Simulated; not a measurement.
## Ce: response to strain

Base system: Ce in the fcc (Cu type) structure (space group Fm-3m, No. 225; a = 4.751 Å; relaxed with 0.1 eV smearing). Axes: x, y, z lie along the cube axes.

Strains are applied to the cell and any free atomic positions relax.

Computed with PBE, PAW, 420 eV (no spin-orbit coupling), earlier PAW set.

Candidates:
(a) tensor shear ε_yz = +3.89 %
(b) uniaxial strain ε_yy = +5.59 %
(c) isotropic strain −4.66 %

Notes on the quantities. energy relative to the base: free energy F.

Task: Order them by energy relative to the base, highest first.

Result: (c) isotropic strain −4.66 % (+68 meV/atom), (a) tensor shear ε_yz = +3.89 % (+24 meV/atom), (b) uniaxial strain ε_yy = +5.59 % (+13 meV/atom)

The 4f electrons are in the valence with no U and their state was not checked, so volumes and moments can be off. No phonon test of stability was made. Starting moments died away, wholly or in part, for the base; another magnetic solution may exist. All final runs are without spin polarisation.
